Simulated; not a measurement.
A junction of CaS and LiBr (rock salt type) with the (001) plane, the lattice of LiBr, plain interfaces has a valence offset of -1.01 eV and a conduction offset of +1.86 eV (LiBr less CaS; cell of 6/6 layers).

Plane-wave PAW runs of the program at 420 eV without spin–orbit coupling: superlattices relaxed at PBE give the line-up of the potential, and HSE06 the edges of the strained bulks, on coarser meshes and at the points of PBE's edges. Conduction edges are the lowest valleys, and lattices are PBE's, which mostly lie over measured ones. Materials are held in the type named, stable or not, and perovskites are cubic and untilted by symmetry.

The pair is picked from cases where an offset moves by 0.05 eV or more; larger jumps than 0.2 eV per 1 % of strain, or 0.6 eV, are left out as doubtful line-ups.

Q: How do they change on going to the (110) plane (cell of 7/7 layers)?

A: The valence offset moves by -0.10 eV to -1.11 eV, and the conduction offset stays within 0.05 eV, at +1.90 eV.
